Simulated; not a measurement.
Cell and atoms of amorphous Si$_{24}$O$_{51}$La$_{2}$:

```yaml
crystal:
  lattice:
    - [10.45527, 0.02048, 0.23193]
    - [0.02048, 10.49059, -0.04583]
    - [0.23193, -0.04583, 10.67249]
  atoms:
    - { symbol: Si, position: [0.18703, 0.95635, 0.36109] }
    - { symbol: Si, position: [0.29892, 0.55354, 0.76411] }
    - { symbol: Si, position: [0.18078, 0.20226, 0.53176] }
    - { symbol: Si, position: [0.51871, 0.19620, 0.82071] }
    - { symbol: Si, position: [0.27704, 0.14766, 0.97866] }
    - { symbol: Si, position: [0.63937, 0.95592, 0.67036] }
    - { symbol: Si, position: [0.39678, 0.77711, 0.64515] }
    - { symbol: Si, position: [0.85800, 0.49543, 0.58638] }
    - { symbol: Si, position: [0.87265, 0.84306, 0.97582] }
    - { symbol: Si, position: [0.64157, 0.37358, 0.42100] }
    - { symbol: Si, position: [0.86268, 0.75963, 0.72454] }
    - { symbol: Si, position: [0.09667, 0.45576, 0.40201] }
    - { symbol: Si, position: [0.12389, 0.76481, 0.03248] }
    - { symbol: Si, position: [0.97060, 0.55106, 0.15879] }
    - { symbol: Si, position: [0.97215, 0.10565, 0.96656] }
    - { symbol: Si, position: [0.51619, 0.69807, 0.18736] }
    - { symbol: Si, position: [0.42170, 0.33740, 0.59942] }
    - { symbol: Si, position: [0.29373, 0.68596, 0.40009] }
    - { symbol: Si, position: [0.94245, 0.24760, 0.71371] }
    - { symbol: Si, position: [0.35299, 0.91669, 0.13824] }
    - { symbol: Si, position: [0.77983, 0.77539, 0.21549] }
    - { symbol: Si, position: [0.92392, 0.03230, 0.25403] }
    - { symbol: Si, position: [0.14026, 0.77158, 0.73569] }
    - { symbol: Si, position: [0.77967, 0.12681, 0.49729] }
    - { symbol: O, position: [0.09072, 0.22514, 0.66012] }
    - { symbol: O, position: [0.52526, 0.29149, 0.69856] }
    - { symbol: O, position: [0.41073, 0.66492, 0.74885] }
    - { symbol: O, position: [0.58380, 0.26283, 0.93861] }
    - { symbol: O, position: [0.87967, 0.72755, 0.87311] }
    - { symbol: O, position: [0.89115, 0.98289, 0.91290] }
    - { symbol: O, position: [0.29226, 0.50826, 0.90656] }
    - { symbol: O, position: [0.52323, 0.57557, 0.09263] }
    - { symbol: O, position: [0.18963, 0.80385, 0.39965] }
    - { symbol: O, position: [0.27382, 0.26907, 0.07249] }
    - { symbol: O, position: [0.33198, 0.21929, 0.55491] }
    - { symbol: O, position: [0.36317, 0.17017, 0.84825] }
    - { symbol: O, position: [0.15062, 0.79435, 0.88630] }
    - { symbol: O, position: [0.49568, 0.40227, 0.47839] }
    - { symbol: O, position: [0.22059, 0.54911, 0.40653] }
    - { symbol: O, position: [0.16889, 0.05627, 0.47802] }
    - { symbol: O, position: [0.65021, 0.38967, 0.27190] }
    - { symbol: O, position: [0.24283, 0.80986, 0.11071] }
    - { symbol: O, position: [0.99207, 0.83913, 0.07101] }
    - { symbol: O, position: [0.38393, 0.66434, 0.27215] }
    - { symbol: O, position: [0.88914, 0.39366, 0.69717] }
    - { symbol: O, position: [0.88764, 0.46748, 0.06896] }
    - { symbol: O, position: [0.85508, 0.15923, 0.62497] }
    - { symbol: O, position: [0.93014, 0.21715, 0.86603] }
    - { symbol: O, position: [0.67198, 0.22771, 0.46136] }
    - { symbol: O, position: [0.64316, 0.71886, 0.27119] }
    - { symbol: O, position: [0.69949, 0.99851, 0.53285] }
    - { symbol: O, position: [0.92105, 0.11269, 0.11868] }
    - { symbol: O, position: [0.06985, 0.98325, 0.26964] }
    - { symbol: O, position: [0.82338, 0.63228, 0.65108] }
    - { symbol: O, position: [0.05264, 0.46253, 0.25583] }
    - { symbol: O, position: [0.88783, 0.66328, 0.23470] }
    - { symbol: O, position: [0.82461, 0.91162, 0.27238] }
    - { symbol: O, position: [0.98704, 0.51038, 0.49739] }
    - { symbol: O, position: [0.59850, 0.06672, 0.77176] }
    - { symbol: O, position: [0.39359, 0.70737, 0.50836] }
    - { symbol: O, position: [0.88174, 0.12082, 0.37579] }
    - { symbol: O, position: [0.12818, 0.09855, 0.95511] }
    - { symbol: O, position: [0.32266, 0.44010, 0.66283] }
    - { symbol: O, position: [0.16449, 0.61862, 0.71597] }
    - { symbol: O, position: [0.35405, 0.02709, 0.03682] }
    - { symbol: O, position: [0.74825, 0.86272, 0.72502] }
    - { symbol: O, position: [0.13694, 0.30867, 0.42800] }
    - { symbol: O, position: [0.74149, 0.46199, 0.49821] }
    - { symbol: O, position: [0.25888, 0.85175, 0.67082] }
    - { symbol: O, position: [0.48723, 0.83839, 0.12735] }
    - { symbol: O, position: [0.51280, 0.87449, 0.64377] }
    - { symbol: O, position: [0.09713, 0.61624, 0.07801] }
    - { symbol: O, position: [0.32202, 0.97631, 0.27925] }
    - { symbol: O, position: [0.75069, 0.80727, 0.06781] }
    - { symbol: O, position: [0.00451, 0.81327, 0.67697] }
    - { symbol: La, position: [0.68096, 0.40501, 0.06445] }
    - { symbol: La, position: [0.29993, 0.47392, 0.10471] }
```

Methods: PBE, scalar-relativistic without spin-orbit coupling; r2SCAN, scalar-relativistic without spin-orbit coupling; HSE06, scalar-relativistic without spin-orbit coupling. Neutral PBE cell, which sets geometry, pressure and energy: sampling: a 2×2×2 Γ-centred mesh; Fermi-Dirac width 0.02 eV; no spin polarisation. Exact exchange is cut at the faces of this 10 Å cell, which leaves hybrid gaps a finite-size error.

A CHGNet melt-quench gave the starting glass, which DFT then relaxed. O atoms were pushed apart under 1.9 Å during the dynamics, to hinder bonds among them. The hot cell started wider than the set density and was brought back towards it in steps. It is the lowest in DFT energy of 2 quenches. It is a model cell: composition and starting density were chosen by hand, and all elements were melted together. No dispersion term was used. Its density started from a set value of 2.51 and ended at 2.51 g/cm³. The quench (nominally 400 K/ps over its main leg) was far faster than any real one, so the model tends to hold more defects than a real film. A cell of this size samples the disorder only roughly. The volume was held where the preparation left it and the shape relaxed.

**Question.** Give the pressure, the energy against reference phases and the spacing of the highest filled and lowest empty levels.

**Answer.** 
The pressure on a 2×2×2 Γ-centred mesh is 0.51 GPa and the largest force and stress component on that mesh (the relaxation ran on the zone centre alone) is 0.02 eV/Å and 0.5 GPa. The energy relative to alpha cristobalite + hexagonal La2O3 (lowest mix at this level among the phases computed, not always the ambient ones) comes out as 0.072 eV/atom. The gap between localised states on a 2×2×2 Γ-centred mesh (PBE) comes out as 4.60 eV. The gap between localised states at the zone centre (PBE) is 4.60 eV. The gap between localised states at the zone centre (r2SCAN) comes out as 5.22 eV and the gap between localised states at the zone centre (HSE06) comes out as 6.42 eV. The distance between the nearest levels spread over more than a fifth of the atoms or a third of the atoms of their main element (six at least) (PBE, zone centre) is 6.46 eV.

**Question.** At PBE and the zone centre, how localised are the states just below and above the Fermi level (participation number: the atoms over which a state spreads)?

**Answer.** The highest filled state is spread over 5.3 atoms' worth, largest on O28, with weights by element (charge in smoothed Voronoi cells) O 0.95, Si 0.03, La 0.02. The lowest empty state is spread over 3.9 atoms' worth, largest on La77, with weights by element (charge in smoothed Voronoi cells) La 0.61, O 0.32, Si 0.07.

At PBE the levels at both edges of the gap are localised (the highest filled one on O, the lowest empty one mostly on the added La, so the latter is no band tail of the silica network), and the nearest spread-out levels lie 6.5 eV apart at the zone centre.

Neighbours within Si-Si 2.60 Å, Si-O 1.90 Å, Si-La 3.20 Å, O-O 1.58 Å, O-La 3.00 Å, La-La 3.96 Å count as bonded. Two cations that share two anions don't count as bonded, nor two that share one unless they lie closer than Si-Si 2.38 Å, Si-La 3.11 Å, La-La 3.85 Å.

Added carriers, by PBE, scalar-relativistic without spin-orbit coupling on the zone centre alone. Charged cells keep the cell fixed and stand in a uniform background, with no image correction, at a width of 0.01 eV; where the count is odd the moment is locked at 1 μB, unless the neutral cell bore moments. Each starts from the undistorted neutral geometry alone. PBE's self-interaction favours spread-out carriers, so it can miss traps that a hybrid finds.

**Question.** What happens at PBE when the cell takes an extra electron and the atoms relax?

**Answer.** Relaxation lowers the charged cell by 0.08 eV. The largest moves are O71 0.17 Å, O28 0.14 Å, O34 0.13 Å, O59 0.13 Å. The level that holds the added charge spreads over 10.4 atoms' worth, most on La77 (weight 0.24): a partly localised carrier. Bonds broken: O55-La77. Made neutral again at that geometry, the cell lies +0.25 eV from the neutral start.

**Question.** What happens at PBE when the cell takes a hole and the atoms relax?

**Answer.** Relaxation lowers the charged cell by 0.11 eV. The largest moves are La77 0.12 Å, O28 0.11 Å, O71 0.10 Å, O34 0.10 Å. The level that was emptied spreads over 12.1 atoms' worth, most on O28 (weight 0.18): a partly localised carrier. No bond crosses its cut-off with a change of over 0.15 Å (metal-metal contacts aside). Made neutral again at that geometry, the cell lies +0.15 eV from the neutral start.
